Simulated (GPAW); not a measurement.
## σxx against uniaxial strain in zinc-blende BP (space group 216): C11 (GPAW, PBE)

```
CELL_PARAMETERS angstrom
      0.00000     2.27587     2.27587
      2.24173     0.00000     2.27587
      2.24173     2.27587     0.00000
ATOMIC_POSITIONS crystal
  B  0.00000 0.00000 0.00000
  P  0.75000 0.75000 0.75000
```

Computed with PBE, GPAW PAW datasets PBE (gpaw-data 1.0.1) (plane waves; GPAW). Settings: mode = pw; ecut = 1040 eV; xc = PBE; kpts = 14 14 14; mesh shift (steps) = 0 0 0; occupations.name = fermi-dirac; occupations.width = 0.01 eV; nbands = -4; convergence.density = 1e-06 e/electron; convergence.energy = 1e-06 eV/electron; convergence.bands = -2; symmetry.symmorphic = false; symmetry.tolerance = 0.0005; maxiter = 120. The cell above is the first row's. The rows stretch one cube axis (x) by the strain ε and hold the other two. Stress is positive in tension. In all rows fractional positions and the k mesh are held.

```
ε (%)  σxx (GPa)
-----  ---------
-1.5       -5.13
-1.0       -3.38
-0.5       -1.66
0.0         0.04
0.5         1.73
1.0         3.40
1.5         5.05
2.0            ?
```

Taking a parabola for σxx over the 7 complete rows: Least squares gives σxx = 0.044 + 3.3921·ε - 0.0367·ε². Residuals (row less fit): -0.003, 0.005, 0.001, -0.004, -0.001, 0.001, 0.000; standard error 0.004 (degrees of freedom: 4). The slope at ε = 0, 3.3921 GPa per cent, gives C11 ≈ 100 × 3.3921 = 339 GPa, for the static lattice.

Problem. What does the fit predict for σxx at ε = 2.0, and how far is the calculated value from it?

Solution. σxx = 0.044 + 3.3921 × 2.0 - 0.0367 × 2.0² = 6.681 GPa. The calculation gives 6.68 GPa, which the fit meets to the printed digits. The row lies outside the fitted rows, so this is an extrapolation. From the scatter of the fitted rows alone, a prediction at this place has a standard error of 0.007 GPa, so the miss is 0.1 times that.

Carrying the step between the two nearest rows on in a straight line would have given 6.70, off by 0.02; series whose last step already gives the withheld value aren't shown. The reference cell has the volume at which an earlier scan in this program and functional put its minimum by a fit. The runs keep the symmetry of the cell, so they don't test it for distortions. The unstrained cell stands at a pressure of -0.04 GPa, and the constants belong to that pressure. By symmetry this strain leaves no force on the atoms; the largest in the rows is 0.000 eV/Å. Cutoffs and mesh are single choices, not tested for convergence of this quantity. Series with a scatter that would blur these digits, or in which a gap closes, are not shown. Strain series were run only where this level's volume lies within 10 % of a first guess from the measured size.
